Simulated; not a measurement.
Take Pb in the fcc (Cu type) structure (space group Fm-3m, No. 225; a = 5.040 Å; relaxed with 0.1 eV smearing) as the base. Axes: x, y, z lie along the cube axes.

The values are results of an electronic-structure code, PBE, PAW, cutoff 420 eV, spin-orbit coupling left out, not measurements.

For the base:

```
Quantity                         Value
-----------------------------  -------
Shortest interatomic distance  3.564 Å
Band gap                          zero
```

Perturbation: tensor shear ε_xy = +0.29 % (engineering shear γ = 0.0058); the atoms relax in the strained cell.

**Question.** What does the calculation give for the shortest interatomic distance, stress, band gap and energy relative to the base after the change?

**Answer.** The shortest interatomic distance decreases by 0.0103 Å to 3.553 Å; the stress (xx, yy, zz, yz, xz, xy; compression positive) amounts to (0.0, 0.0, 0.0, 0.0, 0.0, -0.1) GPa; the band gap remains zero; the energy is nearly the same.

No phonon test of stability was made.
